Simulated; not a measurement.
Base system: Ta in the bcc (W type) structure (space group Im-3m, No. 229; a = 3.282 Å).

Modification: full substitution Ta → Lu; the structure is relaxed again.

Levels (PAW): PBEsol (420 eV, scalar-relativistic without spin-orbit coupling); r2SCAN (500 eV, scalar-relativistic without spin-orbit coupling).

The geometry is relaxed with PBEsol.

```
Property           Value
---------------  -------
PBEsol pressure  0.0 GPa
```

**Question.** Predict the pressure from r2SCAN.

**Answer.** The pressure goes from zero to 2.8 GPa.

Single points use the geometry relaxed with PBEsol. Their cutoffs differ, which shifts pressures a little. Whether these cells are dynamically stable was not tested. For Lu in this form, whether it has been made was not checked. The final runs are not spin-polarised. This is not the structure that Lu has at room temperature and ambient pressure.
